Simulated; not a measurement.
The reference is InN in the wurtzite structure (space group P6_3mc, No. 186).

```yaml
crystal:
  lattice:
    - [3.54750, 0.00000, 0.00000]
    - [-1.77375, 3.07222, 0.00000]
    - [0.00000, 0.00000, 5.72256]
  atoms:
    - { symbol: In, position: [0.66667, 0.33333, 0.00226] }
    - { symbol: In, position: [0.33333, 0.66667, 0.50226] }
    - { symbol: N, position: [0.66667, 0.33333, 0.62294] }
    - { symbol: N, position: [0.33333, 0.66667, 0.12294] }
```

The other end (x = 1) is GaN in the wurtzite structure (space group P6_3mc, No. 186): 11.37 Å³/atom, gap 2.35 eV.

All numbers come from DFT with r2SCAN, PAW potentials and a 500 eV plane-wave cutoff, scalar-relativistic without spin-orbit coupling.

Ga replaces a fraction x of In; each row is one arrangement (x, atoms in the cell, starting space group or random), fully relaxed.

One change was made to it. Results:

The mean first-shell distances is In–N 2.148 Å (end compound 2.161 Å), Ga–N 1.988 Å (end compound 1.946 Å); the volume per atom falls by 1.51 Å³ to 14.08 Å³; the mixing energy amounts to +0.05 eV/atom (to 0.01 eV only: unlike meshes or grids).

Question: Name the change that was made.
A. x(Ga) = 0.333, 12 atoms, P6_3mc
B. x(Ga) = 0.333, 12 atoms, Cm (arrangement A)
C. x(Ga) = 0.167, 12 atoms, Cm
D. x(Ga) = 0.167, 12 atoms, P31m

Answer: B, x(Ga) = 0.333, 12 atoms, Cm (arrangement A). For comparison, the mean first-shell distances in the other runs: x(Ga) = 0.167, 12 atoms, P31m gives In–N 2.162 Å (end compound 2.161 Å), Ga–N 1.968 Å (end compound 1.946 Å); x(Ga) = 0.333, 12 atoms, P6_3mc gives In–N 2.135 Å (end compound 2.161 Å), Ga–N 2.023 Å (end compound 1.946 Å); x(Ga) = 0.167, 12 atoms, Cm gives In–N 2.155 Å (end compound 2.161 Å), Ga–N 2.003 Å (end compound 1.946 Å).

These are small ordered cells, not random alloys; other orderings at the same x differ. No phonon test of stability was made. The zero or small gap of InN and In5GaN6 can change with the level of theory.
